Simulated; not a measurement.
Base system: a 10-atom supercell of Al2O3 in the corundum structure (space group R-3c, No. 167; a = 4.7577 Å, c = 12.9923 Å (hexagonal axes)) at its relaxed geometry.

Calculations: plane-wave PAW DFT at the r2SCAN level (unnamed code 500 eV), without spin-orbit coupling, earlier PAW set.

One neutral defect a cell, atoms relaxed at fixed cell.

One change was made to it. Results:

The pressure goes from zero to 52.6 GPa; the largest displacement of a host atom from its site in the perfect cell comes out as 1.06 Å.

**Question.** What was done to the base?
A. Li interstitial (started 1.92 Å from the nearest host atom)
B. Al on a O site (antisite)
C. O vacancy, symmetric start
D. Al vacancy

**Answer.** B, Al on a O site (antisite). For comparison, the pressure in the other runs: Li interstitial (started 1.92 Å from the nearest host atom) gives 24.6 GPa; O vacancy, symmetric start gives -2.8 GPa; Al vacancy gives 10.4 GPa.

In so small a cell the defect repeats every few ångströms: this is an ordered compound, not a dilute defect. A case with no gap was solved on a k-mesh chosen for an insulator, which is coarse for it. Defects with a symmetric start kept the site's symmetry and may sit on a saddle; the others started slightly shaken. Starting moments died away, wholly or in part, for Al on a O site (antisite), Li interstitial (started 1.92 Å from the nearest host atom) and O vacancy; another magnetic solution may exist.
